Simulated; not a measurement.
# Step by step: energy of one form of Bi over another

We look at the energy of one form of Bi over another. The value is E(A) − E(B), in meV per atom.

A: Bi (C2/m), 2 atoms in the cell; this is a cell whose start was taken from, or built on, an entry of a structure database, and that this text hasn't matched to a measured one.
```
CELL_PARAMETERS angstrom
     -1.27796     0.00000     3.12472
     -3.49906     3.12834     0.01562
     -3.49906    -3.12834     0.01562
ATOMIC_POSITIONS crystal
  Bi 0.13960 0.75435 0.75435
  Bi 0.86040 0.24565 0.24565
```

B: Bi (R-3m), 2 atoms in the cell.
```
CELL_PARAMETERS angstrom
     -2.28989     3.96621     0.00000
     -4.57978     0.00000     0.00000
     -2.28989     1.32207     4.06536
ATOMIC_POSITIONS crystal
  Bi 0.23362 0.23362 0.29914
  Bi 0.76638 0.76638 0.70086
```

Method: PAW, neutral cells at 0 K with nuclei at rest, on structures from PBE. The program runs with its PAW set soft_1. Other levels take these structures. The lattices are those relaxed with PBE, so at other levels the solids can be strained, which adds to the spread. A dispersion term (D3(BJ), or D4 for r2SCAN) was computed beside these levels and is taken off wherever the name lacks it. Spin-orbit coupling is left out.

Total energies of the cells in eV, at zero smearing width. They compare only within one column; the weights balance every element.

| cell | atoms | weight | PBE | PBEsol |
|---|---|---|---|---|
| A: Bi (C2/m) | 2 | +1 | -24798.37718 | -24488.85891 |
| B: Bi (R-3m) | 2 | −1 | -24798.46367 | -24488.89196 |

PBE: (-24798.37718) − (-24798.46367) = 0.086 eV; dividing by 2 atoms gives 43 meV/atom.

PBEsol: (-24488.85891) − (-24488.89196) = 0.033 eV; dividing by 2 atoms gives 17 meV/atom.

What follows from the PBE value: Against the thermal energy at 300 K, k_BT = 25.9 meV, the difference of 43.2 meV per atom is 1.7 k_BT. To turn the order at 1000 K, where k_BT = 86.2 meV, the higher one would need 0.50 k_B per atom more entropy. That is only a formal figure, since bismuth melts well below 1000 K.
